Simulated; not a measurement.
rutile-type MgF2, cell Mg24F48, at 600 K and a fixed volume of 11.38 Å³/atom (total pressure 2.5 GPa in the classical run, on this k-sampling). Calculation: PBE (plane waves, PAW). k-points: Γ only. The nuclei were sampled twice by Langevin dynamics: as classical particles (2.3 ps), and as quantum particles by path-integral MD with a ring of 4 beads (1.4 ps). The classical run's thermal shifts were scaled from its mean of 604 K to the target. k_BT = 51.7 meV. Statistical errors are 0.0002 to 0.0004 Å² for U_iso, and for the gap shift about 10 meV (classical) and 20 meV (quantum), so smaller changes in these are noise.

With classical nuclei:

- kinetic energy of the nuclei (meV/atom): 78
- potential energy above the static lattice (meV/atom): 78 ± 1
- pressure above the static lattice's (GPa): 2.47 ± 0.04
- U_iso of F (mean-square displacement along one axis): 0.014 Å²
- U_iso of Mg (mean-square displacement along one axis): 0.0095 Å²
- F-Mg bond: mean and spread (Å): 2.033, 0.103
- shift of the gap at the cell's Γ point from the static lattice (meV): -650

Q: What do these quantities become with quantum nuclei?

A: 
- kinetic energy of the nuclei (meV/atom): 82
- potential energy above the static lattice (meV/atom): 84 ± 1
- pressure above the static lattice's (GPa): 2.73 ± 0.05
- U_iso of F (mean-square displacement along one axis): 0.015 Å²
- U_iso of Mg (mean-square displacement along one axis): 0.0099 Å²
- F-Mg bond: mean and spread (Å): 2.034, 0.109
- shift of the gap at the cell's Γ point from the static lattice (meV): -660
